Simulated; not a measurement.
The reference is Li in the bcc (W type) structure (space group Im-3m, No. 229; relaxed with 0.1 eV smearing).

```yaml
crystal:
  lattice:
    - [-1.71759, 1.71759, 1.71759]
    - [1.71759, -1.71759, 1.71759]
    - [1.71759, 1.71759, -1.71759]
  atoms:
    - { symbol: Li, position: [0.00000, 0.00000, 0.00000] }
```

Cartesian axes are those of the cell as printed.

All numbers come from PBE, without spin-orbit coupling.

Strains are applied to the cell and any free atomic positions relax.

One change was made to it. Results:

```json
[
 {"quantity": "energy relative to the base (free energy F)", "base": "0 meV/atom", "after": "+0.9 meV/atom"},
 {"quantity": "shortest interatomic distance", "base": "2.975 Å", "after": "2.946 Å"}
]
```

Problem. Which of these changes matches the shifts?
(A) uniaxial strain ε_zz = −0.50 %
(B) uniaxial strain ε_zz = −3.00 %
(C) uniaxial strain ε_zz = +1.00 %

Solution. B, uniaxial strain ε_zz = −3.00 %. For comparison, the shortest interatomic distance in the other runs: uniaxial strain ε_zz = +1.00 % gives 2.985 Å; uniaxial strain ε_zz = −0.50 % gives 2.970 Å.

Whether these cells are dynamically stable was not tested.
